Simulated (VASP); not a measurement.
## La2O3: energy against strain

La2O3 (a-type, P-3m1, 15.946 Å³/atom and stress up to 0.14 GPa in the relaxed cell, c along z) under a strain ε along c (axis z), the other axes held. PBEsol in VASP (plane waves, PAW), 600 eV, 10×10×6 Γ-centred mesh, Gaussian smearing 0.05 eV; ions are relaxed, or left where forces stay under 0.02 eV/Å, within the symmetry of each cell.

Here s stands for strain and y for E less E0.

```csv
strain (%),E less E0 (meV/atom)
-3.00,?
-2.00,2.85
-1.50,1.62
0.00,0.00
1.50,1.38
2.00,2.49
```

### Question
Using a parabola, estimate the missing y at s = -3.00 from the other rows, showing the fit.

### Answer
Least squares gives y = -0.001 - 0.0864·s + 0.6676·s². Residuals (row less fit): 0.008, -0.011, 0.001, 0.009, -0.007; standard error 0.012 (degrees of freedom: 2). Twice the quadratic coefficient over the volume, 2 × 0.6676 meV × 10⁴ × 0.1602 / 15.946 Å³, is the elastic constant C33 = 134.2 ± 0.7 GPa (± standard error of the fit, which holds the terms cut off). At the withheld row, y = -0.001 - 0.0864 × (-3.0) + 0.6676 × (-3.0)² = 6.267 meV/atom. The calculation gives 6.36 meV/atom, 0.093 meV/atom above the prediction (1.5 % of the range of y in the table). The row lies outside the fitted rows, so this is an extrapolation. From the scatter of the fitted rows alone, a prediction at this place has a standard error of 0.029 meV/atom, so the miss is 3.2 times that.

A polynomial of degree 3 through the 8 other runs of the series gives 6.36 there, so most of the miss is curvature that the fit leaves out. Rows are the converged runs of the series near zero and its far end, less any whose ions stayed unrelaxed beside relaxed ones; series whose fitted rows scatter by over a few per cent of the range, as at a crossing or softening among them, aren't shown in this form. Most that stay on the fit to the last digits aren't either.
